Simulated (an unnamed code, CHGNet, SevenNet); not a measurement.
# Lattice parameter a of HfGe2 (model structure, started from the AlB2 type, P6/mmm, No. 191, 3 atoms in the cell) at several levels of theory

No measured value is used here.

```
level (code)     value (Å)
---------------  ---------
CHGNet 0.3.0         4.516
SevenNet-0           4.771
SevenNet-l3i5        4.470
PBE (unnamed code)             ?
PBEsol (unnamed code)      4.690
```

Some entries are withheld; supply them.


- PBE (unnamed code), value (Å): 4.760

Density-functional levels without +SOC have no spin–orbit coupling. CHGNet 0.3.0, SevenNet-l3i5: the cell has another shape than the first-principles one, perhaps another minimum in the same group. At every level, PBE and PBEsol included, the cell shrank by over 20 % in volume from its start. The unnamed code's density-functional and Hartree–Fock values are scalar-relativistic unless marked +SOC, with PAW data made under PBE.

Machine-learned potentials (CHGNet 0.3.0, SevenNet-0, SevenNet-l3i5) are trained on DFT data: a solid inside that data is no test of them.

A model structure was made by putting elements into a prototype or built by hand; it is no filed structure, need not be a known phase, and can be a saddle point held by its symmetry.
